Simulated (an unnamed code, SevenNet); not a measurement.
AlB2-type YSi2: properties by level of theory

The cell is an idealised one with every silicon site filled. The real hexagonal yttrium silicide has vacancies on its silicon sites, so these lattice constants are not those of the real material.

| level (code) | lattice constant a (Å) | lattice parameter c (Å) |
|---|---|---|
| SevenNet-0 | 4.108 | 3.954 |
| SevenNet-l3i5 | 4.105 | 3.967 |
| r²SCAN+rVV10 (unnamed code) | 4.061 | 3.981 |

Caveats: the relaxation could not lower the start's symmetry, so the cell can be a saddle point above a distorted one (SevenNet-0, SevenNet-l3i5, r²SCAN+rVV10). The unnamed code's density-functional and Hartree–Fock values are scalar-relativistic unless marked +SOC, with PAW data made under PBE.

The crystal itself was run without spin with r²SCAN+rVV10; a magnetic state was not tried in these runs.

The unnamed code is a first-principles code.
